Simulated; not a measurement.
Functionals compared on F on monolayer 1H WS2, one in a 3x3 cell, started at the site 'top S', in the program (plane waves, PAW). The structure was relaxed with PBE; the other rows are single points on it, each with its references at the same level. Cutoff 420 eV (500 eV for r2SCAN). The points keep PBE's geometry, so the relaxation of a polaron and the settling of charge on one site are left out.

Host crystal: monolayer 1H WS2, with a band gap (PBE, scalar-relativistic without spin-orbit coupling).

Slab: 28 atoms; k 2x2x1, smearing 0.01 eV, dipole-corrected; 1 atoms held, the rest relaxed; held to the part of the start's symmetry that mesh and held atoms allow; spin-polarised, ending with about 1.0 μB a cell; orders that need a larger cell were not tried, no spin-orbit, no U, no dispersion correction. At the end it is bonded to S. In PBE it is, or lies within 0.03 eV of, the lowest of the starts that converged. These notes are the PBE run's. RPBE: The program's check for a lower electronic state was not made. r2SCAN: The program's check for a lower electronic state was not made. Adsorption energies are against ½ F2(g). A negative adsorption energy means that the adsorbate is more stable on the surface than in its reference.

| functional | adsorption energy (eV) | magnetic moment of the cell (μB) | rough cost of the single point |
|---|---|---|---|
| PBE | -0.39 | 1.00 | – |
| RPBE | -0.29 | 1.00 | around 3 core-minutes (rough) |
| r2SCAN | ___ | 1.00 | very roughly 6 core-minutes |

Task: Complete the blanks.

Result: 
- r2SCAN, adsorption energy (eV): -0.36

The program is a first-principles code.
